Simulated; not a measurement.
```
CELL_PARAMETERS angstrom
      0.00302     2.26300     2.25873
      2.26300     0.00302     2.25873
      2.26601     2.26601     0.00000
ATOMIC_POSITIONS crystal
  B  0.00012 0.00012 0.99988
  P  0.24988 0.24988 0.25012
```

Method: PBEsol with spin-orbit coupling, rigid bands (plane waves, PAW). Condition of this run: uniaxial stress along [110] of -1 GPa (compression positive) (the target of the relaxation). How the cell was made: cell and atoms relaxed with PBEsol, then loaded as said.

Problem. Predict the electron conductivity mass (n e² τ/σ) at 300 K, by direction if it differs.

Solution. 0.29 (x), 0.29 (y), 0.45 (z) mₑ.

Problem. What conductivity effective mass do dilute holes have at 300 K along x, y and z, and is it isotropic?

Solution. 0.42 mₑ along each of x, y and z, but it isn't isotropic: the conductivity tensor has a sizeable negative xy component, so holes are heavier along the stress axis [110] and lighter along [1-10].

Problem. And the band gap?

Solution. 1.08 eV at this level; semilocal functionals usually fall short of the measured gap.

Rigid bands, one relaxation time for all states, no polarons.
